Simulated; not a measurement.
Consider Al$_{2}$O$_{3}$ in the corundum structure (space group R-3c, No. 167).

Space group R-3c, hexagonal axes (No. 167); a = b = 4.7292 Å, c = 12.8916 Å, α = β = 90.00°, γ = 120.00°

```
atom  site  symmetry       x       y       z
----  ----  --------  ------  ------  ------
Al     12c        3.  0.0000  0.0000  0.1480
O      18e        .2  0.3059  0.3059  0.2500
```
(The calculation used a cell of 10 atoms; values per cell refer to that cell.)

The values are results of LDA, no SOC, not measurements.

Strains are applied to the cell and any free atomic positions relax.

One change was made to it. Results:

The electron mass becomes 0.44 mₑ along c, 0.40 mₑ across (at Γ) (base: 0.43 mₑ along c, 0.39 mₑ across (at Γ)); the energy rises by 3.5 meV/atom; the band gap increases by 0.29 eV to 6.72 eV; the valence-band top at Γ (three highest levels, from the VBM) becomes 0.00, -0.05, -0.05 eV (base: 0.00, -0.04, -0.04 eV).

Question: Which change produced these results?
A) isotropic strain −0.75 %
B) isotropic strain −2.25 %
C) isotropic strain −3.00 %
D) isotropic strain −1.50 %

Answer: A, isotropic strain −0.75 %. For comparison, the band gap in the other runs: isotropic strain −2.25 % gives 7.31 eV; isotropic strain −1.50 % gives 7.01 eV; isotropic strain −3.00 % gives 7.62 eV.

Masses are band curvatures over ±0.01 Å⁻¹ around the edge. Stability against distortions was not tested.
